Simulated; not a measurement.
Surface energy of the (20-21) surface of hcp Hf in its 1x1 cell, outermost plane spacing 0.22 Å in the ideal cut, worked from total energies, which count from the potentials' own zero.

Calculation: RPBE, at the PBE geometry (plane waves to 420 eV, PAW).

Model: 16-atom slab, 9.6 Å thick at the start (thin: gaps and levels are the slab's own), 12x4x1 mesh, Fermi-Dirac 0.1 eV, dipole correction, single point; on the structure that PBE left under its start's symmetry; no spin, no spin-orbit, no U.

```json
[
 {"quantity": "slab, Hf16", "value": "-251733.2372 eV"},
 {"quantity": "bulk cell, Hf2, on the slab's in-plane mesh", "value": "-31467.5671 eV"},
 {"quantity": "area of one face", "value": "33.676 Å²"}
]
```

### Question
What surface energy follows, as the mean over the slab's two faces?

### Answer
the slab holds N = 8 bulk cells, so E(slab) − N·E(bulk) = 7.300 eV. Divided by 2A = 67.35 Å² this is 108.4 meV/Å², and with 1 eV/Å² = 16.02 J/m², γ = 1.74 J/m².
